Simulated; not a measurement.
# As (Cmce): band-structure transport figures

Here is the system:

```xyz
4
Lattice="1.8576 -5.2901 0.0000 1.8576 5.2901 0.0000 0.0000 0.0000 4.0877" Properties=species:S:1:pos:R:3 pbc="T T T"
As     1.8576     4.0687     0.1930
As     1.8576    -4.0687     3.8948
As     1.8576     1.2214     2.2368
As     1.8576    -1.2214     1.8509
```

Calculation: PBEsol+D3BJ, rigid bands (plane waves, PAW, scalar-relativistic). Cell: cell and atoms relaxed with PBEsol+d3bj.

| Property | Result |
|---|---|
| density of states at the Fermi level | 0.585 states/(eV·cell), both spins |
| bare Sommerfeld coefficient | 0.34 mJ/(mol of atoms·K²) |
| Drude plasma energy | 2.7 (x), 2.8 (y), 2.5 (z) eV |
| root-mean-square Fermi velocity | 6.1e5 m/s |
| resistivity times τ | 67 (x), 62 (y), 79 (z) ×10⁻²² Ω·m·s |

A metal at this level (no band gap), whereas black arsenic, which has this layered structure, is a narrow-gap semiconductor in experiment: the figures describe the calculated band overlap in this relaxed cell, not the real material. Rigid bands, thermally averaged at 300 K, both spins. The k-mesh is 12×12×12, which is coarse for so small a Fermi surface: with every second point alone, the Fermi-surface area falls from 6.0 to 4.4 Å⁻². The figures are therefore rough, and the small differences between x, y and z are not resolved. Spin-orbit coupling is left out. τ is one relaxation time for all states.

As (Cmce) is not the form stable at room temperature and pressure; it is a metastable, high-pressure, high- or low-temperature or hypothetical form.
